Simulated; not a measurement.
## Response to strain in K

Start from K in the bcc (W type) structure (space group Im-3m, No. 229; a = 5.2146 Å; relaxed with 0.05 eV smearing on a 13×13×13 mesh). Axes: x, y, z lie along the cube axes.

Strains are applied to the cell and any free atomic positions relax; under biaxial strain the out-of-plane vector relaxes too. All rows use 0.1 eV smearing and an 18×18×18 mesh. The base keeps its earlier cell there, under a leftover pressure of about 0.01 GPa. K is so soft that this puts the base's volume slightly below the trend of the strained rows.

All numbers come from PBEsol (PAW, no spin-orbit coupling).

Notes on the quantities. pressure: mean of the normal stresses, compression positive; energy relative to the base: free energy F.

```csv
variant,volume per atom,pressure,energy relative to the base
base,70.90 Å³,0.0 GPa,0 meV/atom
"biaxial strain −3.00 %, plane normal [001], relaxed out of plane",70.84 Å³,0.0 GPa,?
"biaxial strain −2.50 %, plane normal [001], relaxed out of plane",70.79 Å³,0.0 GPa,+0.3 meV/atom
"biaxial strain −2.00 %, plane normal [001], relaxed out of plane",70.81 Å³,0.0 GPa,+0.2 meV/atom
"biaxial strain −1.50 %, plane normal [001], relaxed out of plane",70.84 Å³,0.0 GPa,+0.2 meV/atom
"biaxial strain −1.00 %, plane normal [001], relaxed out of plane",70.89 Å³,0.0 GPa,+0.1 meV/atom
"biaxial strain +0.50 %, plane normal [001], relaxed out of plane",?,0.0 GPa,0.0 meV/atom
"biaxial strain +2.00 %, plane normal [001], relaxed out of plane",71.72 Å³,0.0 GPa,+0.3 meV/atom
"biaxial strain +2.50 %, plane normal [001], relaxed out of plane",71.94 Å³,0.0 GPa,+0.6 meV/atom
"biaxial strain +3.00 %, plane normal [001], relaxed out of plane",72.20 Å³,-0.1 GPa,+0.9 meV/atom
```

### Question
What belongs in the blanks?

### Answer

- biaxial strain −3.00 %, plane normal [001], relaxed out of plane, energy relative to the base: +0.4 meV/atom
- biaxial strain +0.50 %, plane normal [001], relaxed out of plane, volume per atom: 71.19 Å³

Whether these cells are dynamically stable was not tested.
